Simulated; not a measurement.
Consider GaAs in the zinc blende structure (space group F-43m, No. 216; a = 5.659 Å).

Structures relaxed with the program, PBEsol, PAW, cutoff 420 eV, no spin-orbit coupling.

Base:

Simulated powder pattern, Cu Kα1, λ = 1.54056 Å (kinematic, ideal powder, no thermal factors, no anomalous dispersion; the 8 strongest lines at most, above 2 %, up to 2θ = 90°):

| 2θ (°) | I/Imax (%) | hkl |
|---|---|---|
| 27.27 | 100 | (111) |
| 45.29 | 74 | (220) |
| 53.67 | 45 | (311) |
| 65.98 | 12 | (400) |
| 72.78 | 17 | (331) |
| 83.65 | 24 | (422) |

Now apply this change: Al replaces 25.0 % of the Ga, ordered in a cell of 8 atoms (starting symmetry Cm) and fully relaxed.

Starting cell:

```xyz
8
Lattice="0.0000 -2.8315 -2.8315 -2.8315 -2.8315 5.6629 -5.6629 2.8315 -2.8315" Properties=species:S:1:pos:R:3 pbc="T T T"
As    -4.2472    -1.4157     1.4157
As    -7.0786    -1.4157    -1.4157
As    -4.2472     1.4157    -1.4157
As    -1.4157    -1.4157    -1.4157
Ga     0.0000     0.0000     0.0000
Al    -2.8315     0.0000    -2.8315
Ga    -2.8315    -2.8315     0.0000
Ga    -5.6629     0.0000     0.0000
```

Problem. How do the reflections move or split?

Solution. 
Simulated powder pattern, Cu Kα1, λ = 1.54056 Å (kinematic, ideal powder, no thermal factors, no anomalous dispersion; the 8 strongest lines at most, above 2 %, up to 2θ = 90°):

```
2θ (°)  d (Å)  I/Imax (%)       hkl
------  -----  ----------  --------
27.25   3.270         100     (111)
45.25   2.002          73  (6 0 -2)
53.62   1.708          45     (004)
65.91   1.416          12  (6 2 -2)
72.71   1.299          18     (024)
83.56   1.156          24  (7 1 -5)
89.93   1.090          14  (6 0 -6)
```

The indices refer to each structure's own conventional cell; one index is shown for lines that coincide. The space group is now Cm (No. 8). The last line is not new: GaAs has it too, just past the 90° limit of its table.

These are small ordered cells, not random alloys; other orderings at the same x differ. Whether these cells are dynamically stable was not tested.
